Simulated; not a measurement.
A structure of (ZnS)3/(CdS)11 wurtzite (0001) superlattice on CdS (ZnS held in this type, which need not be the stable form) off equilibrium:

```yaml
crystal:
  lattice:
    - [4.19629, 0.00000, 0.00000]
    - [-2.09815, 3.63410, 0.00000]
    - [0.00000, 0.00000, 46.39222]
  atoms:
    - { symbol: Zn, position: [0.33333, 0.66667, 0.00000] }
    - { symbol: S, position: [0.33333, 0.66667, 0.04772] }
    - { symbol: Zn, position: [0.66667, 0.33333, 0.06346] }
    - { symbol: S, position: [0.66667, 0.33333, 0.11119] }
    - { symbol: Zn, position: [0.33333, 0.66667, 0.12692] }
    - { symbol: S, position: [0.33333, 0.66667, 0.17465] }
    - { symbol: Cd, position: [0.66667, 0.33333, 0.19290] }
    - { symbol: S, position: [0.66667, 0.33333, 0.24825] }
    - { symbol: Cd, position: [0.33333, 0.66667, 0.26650] }
    - { symbol: S, position: [0.33333, 0.66667, 0.32185] }
    - { symbol: Cd, position: [0.66667, 0.33333, 0.34010] }
    - { symbol: S, position: [0.66667, 0.33333, 0.39545] }
    - { symbol: Cd, position: [0.33333, 0.66667, 0.41370] }
    - { symbol: S, position: [0.33333, 0.66667, 0.46905] }
    - { symbol: Cd, position: [0.66667, 0.33333, 0.48731] }
    - { symbol: S, position: [0.66667, 0.33333, 0.54265] }
    - { symbol: Cd, position: [0.33333, 0.66667, 0.56091] }
    - { symbol: S, position: [0.33333, 0.66667, 0.61625] }
    - { symbol: Cd, position: [0.66667, 0.33333, 0.63451] }
    - { symbol: S, position: [0.66667, 0.33333, 0.68986] }
    - { symbol: Cd, position: [0.33333, 0.66667, 0.70811] }
    - { symbol: S, position: [0.33333, 0.66667, 0.76346] }
    - { symbol: Cd, position: [0.66667, 0.33333, 0.78171] }
    - { symbol: S, position: [0.66667, 0.33333, 0.83706] }
    - { symbol: Cd, position: [0.33333, 0.66667, 0.85531] }
    - { symbol: S, position: [0.33333, 0.66667, 0.91066] }
    - { symbol: Cd, position: [0.66667, 0.33333, 0.92891] }
    - { symbol: S, position: [0.66667, 0.33333, 0.98426] }
```

Calculation: PBE (plane waves to 420 eV, PAW). Scalar-relativistic, without spin–orbit coupling. Its k-point mesh 9×9×1, Fermi–Dirac width 0.01 eV.

Question: What forces act on the atoms (eV/Å, in the order given), and what is the pressure?

Answer: 
```csv
atom,Fx,Fy,Fz
Zn1,0.000,0.000,-1.226
S2,0.000,0.000,1.241
Zn3,0.000,0.000,-1.253
S4,0.000,0.000,1.247
Zn5,0.000,0.000,-1.225
S6,0.000,0.000,1.036
Cd7,0.000,0.000,0.056
S8,0.000,0.000,-0.074
Cd9,0.000,0.000,0.075
S10,0.000,0.000,-0.071
Cd11,0.000,0.000,0.071
S12,0.000,0.000,-0.070
Cd13,0.000,0.000,0.070
S14,0.000,0.000,-0.070
Cd15,0.000,0.000,0.070
S16,0.000,0.000,-0.070
Cd17,0.000,0.000,0.070
S18,0.000,0.000,-0.070
Cd19,0.000,0.000,0.070
S20,0.000,0.000,-0.070
Cd21,0.000,0.000,0.070
S22,0.000,0.000,-0.070
Cd23,0.000,0.000,0.070
S24,0.000,0.000,-0.070
Cd25,0.000,0.000,0.071
S26,0.000,0.000,-0.080
Cd27,0.000,0.000,0.057
S28,0.000,0.000,0.145
```

Pressure: -0.69 GPa.
